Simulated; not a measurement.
A structure of (SrO)6/(KF)6 rock salt (001) superlattice on SrO off equilibrium:

```
CELL_PARAMETERS angstrom
      3.67359     0.00000     0.00000
      0.00000     3.67359     0.00000
      0.00000     0.00000    32.29247
ATOMIC_POSITIONS crystal
  Sr 0.00000 0.00000 0.00000
  O  0.50000 0.50000 0.00000
  Sr 0.50000 0.50000 0.08044
  O  0.00000 0.00000 0.08044
  Sr 0.00000 0.00000 0.16088
  O  0.50000 0.50000 0.16088
  Sr 0.50000 0.50000 0.24132
  O  0.00000 0.00000 0.24132
  Sr 0.00000 0.00000 0.32176
  O  0.50000 0.50000 0.32176
  Sr 0.50000 0.50000 0.40220
  O  0.00000 0.00000 0.40220
  K  0.00000 0.00000 0.48554
  F  0.50000 0.50000 0.48554
  K  0.50000 0.50000 0.57176
  F  0.00000 0.00000 0.57176
  K  0.00000 0.00000 0.65799
  F  0.50000 0.50000 0.65799
  K  0.50000 0.50000 0.74421
  F  0.00000 0.00000 0.74421
  K  0.00000 0.00000 0.83044
  F  0.50000 0.50000 0.83044
  K  0.50000 0.50000 0.91667
  F  0.00000 0.00000 0.91667
```

The numbers are results of PBE (plane waves to 420 eV, PAW), not measurements. Spin–orbit coupling is left out. Its k-point mesh 7×7×1, Fermi–Dirac width 0.01 eV.

### Question
What forces act on the atoms (eV/Å, in the order given), and what is the pressure?

### Answer
```tsv
atom	Fx	Fy	Fz
Sr1	0.000	0.000	-0.087
O2	0.000	0.000	0.307
Sr3	0.000	0.000	-0.055
O4	0.000	0.000	-0.103
Sr5	0.000	0.000	-0.001
O6	0.000	0.000	0.014
Sr7	0.000	0.000	0.001
O8	0.000	0.000	-0.014
Sr9	0.000	0.000	0.055
O10	0.000	0.000	0.103
Sr11	0.000	0.000	0.087
O12	0.000	0.000	-0.307
K13	0.000	0.000	0.229
F14	0.000	0.000	-0.181
K15	0.000	0.000	0.012
F16	0.000	0.000	0.031
K17	0.000	0.000	0.000
F18	0.000	0.000	-0.002
K19	0.000	0.000	0.000
F20	0.000	0.000	0.002
K21	0.000	0.000	-0.012
F22	0.000	0.000	-0.031
K23	0.000	0.000	-0.229
F24	0.000	0.000	0.181
```

Pressure: 1.03 GPa.
